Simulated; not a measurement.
## A computed series for HfB2: response to strain

Base system: HfB₂ (space group P6/mmm, No. 191; relaxed with 0.1 eV smearing).

```xyz
3
Lattice="3.1457 0.0000 0.0000 -1.5728 2.7242 0.0000 0.0000 0.0000 3.4863" Properties=species:S:1:pos:R:3 pbc="T T T"
Hf     0.0000     0.0000     0.0000
B      1.5728     0.9081     1.7432
B      0.0000     1.8162     1.7432
```

Cartesian axes are those of the cell as printed.

Strains are applied to the cell and any free atomic positions relax.

The values are results of PBE (PAW; 420 eV plane waves; without spin-orbit coupling), not measurements.

Candidates:
(a) uniaxial strain ε_zz = −1.00 %
(b) uniaxial strain ε_zz = +0.50 %
(c) uniaxial strain ε_zz = +2.00 %
(d) uniaxial strain ε_zz = +3.00 %

Notes on the quantities. energy relative to the base: free energy F.

Question: Order them by energy relative to the base, lowest first.

Answer: (b) uniaxial strain ε_zz = +0.50 % (+0.3 meV/atom), (a) uniaxial strain ε_zz = −1.00 % (+1.4 meV/atom), (c) uniaxial strain ε_zz = +2.00 % (+5.3 meV/atom), (d) uniaxial strain ε_zz = +3.00 % (+12 meV/atom)

Whether these cells are dynamically stable was not tested. All final runs are without spin polarisation.
